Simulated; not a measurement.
A bare Nb wire along [110], 15 atoms a period, stretched and compressed along its axis from its relaxed period of 3.190 Å, atoms relaxed at each length.

All values below come from PBE (plane waves to 420 eV, PAW). Mesh 1×1×14. No spin polarisation, so a magnetic state wasn't tested. Isolated but for its images some 11 Å away. An idealised model, cut from the bulk lattice. Symmetry and one short period hold its shape; lower forms weren't sought. Values not marked SOC lack spin–orbit coupling. Buckling under compression is shut out by symmetry and the short period. Energies are free energies at a Fermi–Dirac width of 0.05 eV, from the unstrained cell.

```csv
strain (%),energy (meV a period),axial force (nN)
-3.0,+148,-4.55
-1.5,?,?
0.0,0,+0.02
+1.5,?,?
+3.0,+148,+4.75
+6.0,+525,+7.69
```

Question: Complete the blanks.

Answer: 
- -1.5, energy (meV a period): +39
- -1.5, axial force (nN): -2.60
- +1.5, energy (meV a period): +38
- +1.5, axial force (nN): +2.53
